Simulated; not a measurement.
Defect migration in MoN (P-6m2): La-vacancy pair (La on one host Mo site, one Mo site vacant), neutral cell. The step: La and the vacancy change places (La-vacancy distance between ideal sites 2.85 Å throughout); the atom moves 2.19 Å along (0.00, 0.00, 0.77) of the unit cell; the moving atom starts with neighbours 3 N at 2.28, 3 N at 2.52 Å and ends with 3 N at 2.28, 3 N at 2.52 Å. DFT values are from the program (plane-wave PAW, 420 eV unless said) in a cell of 54 host sites, spin-restricted, static, with no finite-size correction. The host's phase is taken as given; its stability against other phases was not computed. Forms of the defect that were not tried may lie lower. For the PBE band: the saddle point's order was not checked, and it lies on a symmetry element of the cell, where a band can be held.

```
Level                                                                                   Forward barrier (eV)  Cost of the band or of the saddle's single point
--------------------------------------------------------------------------------------  --------------------  ------------------------------------------------
CHGNet universal potential (has no charge state), its own band                                          0.59                                                 -
PBE, a 2×2×2 k-point mesh shifted by half a step along c, band relaxed                                  1.03                           roughly 28 core-minutes
PBE, a 4×4×4 k-point mesh shifted by half a step along c, same geometries                               0.93                     around 7 core-minutes (rough)
r2SCAN at 500 eV, a 2×2×2 k-point mesh shifted by half a step along c, same geometries                  1.08                          roughly 2.1 core-minutes
```

The program is a quantum-chemistry and plane-wave code.
